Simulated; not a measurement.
Functionals compared on O on monolayer 1H MoS2, one in a 3x3 cell, started at the site 'bridge S-S (span 3.2 Å)', in the program (plane waves, PAW). The structure was relaxed with PBE; the other rows are single points on it, each with its references at the same level. Cutoff 420 eV (500 eV for r2SCAN). The points keep PBE's geometry, so each functional's own relaxation is left out.

Set-up: 28 atoms; mesh 2x2x1; 0.01 eV smearing; dipole correction on; 1 atoms held, the rest relaxed; held to the part of the start's symmetry that mesh and held atoms allow; spin-polarised, no spin-orbit, no U, no dispersion correction. The starting moment vanished. The O left the bridge and ended on top of one S atom, 1.49 Å from it. In PBE it is, or lies within 0.03 eV of, the lowest of the starts that converged. These notes are the PBE run's. r2SCAN: The program's check for a lower electronic state was not made. Adsorption energies are against ½ O2(g). A negative adsorption energy means that the adsorbate is more stable on the surface than in its reference.

```
functional  adsorption energy (eV)  magnetic moment of the cell (μB)         rough cost of the single point
----------  ----------------------  --------------------------------  -------------------------------------
PBE                          -0.48                              0.00                                      –
RPBE                           ___                              0.00        around 2.4 core-minutes (rough)
r2SCAN                       -0.50                              0.00  about 5 core-minutes (a rough figure)
```

Problem. What belongs in the gaps?

Solution. 
- RPBE, adsorption energy (eV): -0.30

The program is a code for electronic structure.
